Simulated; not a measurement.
Start of a relaxation of (AlN)3/(ZnO)3 wurtzite (10-10) superlattice on GaN:

```xyz
24
Lattice="3.2181 0.0000 0.0000 0.0000 5.2437 0.0000 0.0000 0.0000 16.5664" Properties=species:S:1:pos:R:3 pbc="T T T"
Al     0.0000     0.0000     0.0000
N      0.0000     1.9716     0.0000
Al     1.6091     2.6219     0.8801
N      1.6091     4.5935     0.8801
Al     1.6091     0.0000     2.6402
N      1.6091     1.9716     2.6402
Al     0.0000     2.6219     3.5203
N      0.0000     4.5935     3.5203
Al     0.0000     0.0000     5.2805
N      0.0000     1.9716     5.2805
Al     1.6091     2.6219     6.1605
N      1.6091     4.5935     6.1605
Zn     1.6091     0.0000     8.0013
O      1.6091     1.9716     8.0013
Zn     0.0000     2.6219     8.9619
O      0.0000     4.5935     8.9619
Zn     0.0000     0.0000    10.8831
O      0.0000     1.9716    10.8831
Zn     1.6091     2.6219    11.8438
O      1.6091     4.5935    11.8438
Zn     1.6091     0.0000    13.7650
O      1.6091     1.9716    13.7650
Zn     0.0000     2.6219    14.7257
O      0.0000     4.5935    14.7257
```

All values below come from PBE (plane waves to 420 eV, PAW). Spin–orbit coupling is left out. Its k-point mesh 7×5×2, Fermi–Dirac width 0.01 eV.

Held fixed: cell quantities a, b, angles; free forces relaxed under 0.02 eV/Å.

### Question
What does it relax into, and how much energy is released?

### Answer
The energy falls by 0.572 eV, and the end has space group Pmn2_1, which the start had and the run cannot lower.

```xyz
24
Lattice="3.2181 0.0000 0.0000 0.0000 5.2437 0.0000 0.0000 0.0000 16.5765" Properties=species:S:1:pos:R:3 pbc="T T T"
Al     0.0000    -0.0295     0.0086
N      0.0000     1.8853     0.0807
Al     1.6091     2.5556     0.8741
N      1.6091     4.5235     0.8159
Al     1.6091    -0.0665     2.6350
N      1.6091     1.9045     2.6863
Al     0.0000     2.5554     3.5293
N      0.0000     4.5263     3.4781
Al     0.0000    -0.0662     5.2903
N      0.0000     1.9016     5.3484
Al     1.6091     2.5924     6.1557
N      1.6091     4.5071     6.0836
Zn     1.6091    -0.0277     7.9367
O      1.6091     2.0608     7.9164
Zn     0.0000     2.6873     8.9612
O      0.0000     4.6874     9.0226
Zn     0.0000     0.0679    10.8940
O      0.0000     2.0686    10.8370
Zn     1.6091     2.6897    11.8468
O      1.6091     4.6905    11.9037
Zn     1.6091     0.0655    13.7796
O      1.6091     2.0656    13.7182
Zn     0.0000     2.5942    14.8041
O      0.0000     4.6827    14.8243
```
